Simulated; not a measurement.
# ZnTe (within 0.1 Å of F-43m, No. 216, 6 atoms in the cell; start mp-571195)

The numbers are results of r²SCAN0 (plane waves, PAW), not measurements.

Settings: plane-wave cutoff 520 eV, 6×6×2 k mesh (along the axes of the cell as run), Fermi–Dirac smearing 0.01 eV, scalar-relativistic PAW data made under PBE.

Cell (relaxed with PBEsol):

```yaml
crystal:
  lattice:
    - [4.28945, 0.00000, 0.00000]
    - [-2.14473, 3.71477, 0.00000]
    - [0.00000, 0.00000, 10.50661]
  atoms:
    - { symbol: Zn, position: [0.66667, 0.66654, 0.69333] }
    - { symbol: Zn, position: [0.33346, 0.00012, 0.02667] }
    - { symbol: Zn, position: [0.99988, 0.33333, 0.36000] }
    - { symbol: Te, position: [0.66656, 0.66666, 0.44333] }
    - { symbol: Te, position: [0.33334, 0.99990, 0.77666] }
    - { symbol: Te, position: [0.00010, 0.33344, 0.10999] }
```

For ZnTe (within 0.1 Å of F-43m, No. 216, 6 atoms in the cell; start mp-571195), the band gap is 3.33 eV (on the SCF k mesh).

Note: cell and atoms aren't relaxed at this level (pressure 1.1 GPa).

Spin–orbit coupling is not included; with these elements it can move the gap by several tenths of an eV or more.

Computed values are for the static lattice.

Cost on a shared machine: roughly 5 core-minutes.

A start named mp-… is a Materials Project structure, which need not be a measured phase.
